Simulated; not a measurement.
# Au: H interstitial (started 2.06 Å from the nearest host atom)

Take an 8-atom supercell of Au in the fcc (Cu type) structure (space group Fm-3m, No. 225; a = 4.124 Å) at its relaxed geometry as the base.

The change: a neutral H interstitial (started 2.06 Å from the nearest host atom), atoms relaxed at fixed cell, starting from a slightly rattled geometry.

Calculations: r2SCAN, spin-orbit coupling left out, earlier PAW set. Γ-centred 7×7×7 mesh, Fermi–Dirac width 0.05 eV.

```json
{
 "pressure": "5.9 GPa (base 0.0 GPa)",
 "largest_displacement_of_a_host_atom_from_its_site_in_the_perfect_cell": "0.07 Å",
 "final_site_of_the_added_atom": "4 Au at 1.85 Å (tetrahedral)"
}
```

Final structure:

```yaml
crystal:
  lattice:
    - [0.00000, 4.12402, 4.12402]
    - [4.12402, 0.00000, 4.12402]
    - [4.12402, 4.12402, 0.00000]
  atoms:
    - { symbol: Au, position: [0.98708, 0.03993, 0.98771] }
    - { symbol: Au, position: [0.97258, 0.04514, 0.49236] }
    - { symbol: Au, position: [0.98694, 0.54008, 0.98757] }
    - { symbol: Au, position: [0.98695, 0.54007, 0.48783] }
    - { symbol: Au, position: [0.49170, 0.04514, 0.97325] }
    - { symbol: Au, position: [0.49171, 0.04512, 0.49234] }
    - { symbol: Au, position: [0.48724, 0.54007, 0.98757] }
    - { symbol: Au, position: [0.49142, 0.52688, 0.49207] }
    - { symbol: H, position: [0.36140, 0.91683, 0.36211] }
```

Cost of the whole job for the changed cell (relaxation, final SCF and bands): roughly 70 core-minutes.

The cell is small, so the values are those of an ordered compound at a high defect concentration; dilute-limit values will differ. The final runs are not spin-polarised. The defect cell is not spin-polarised.
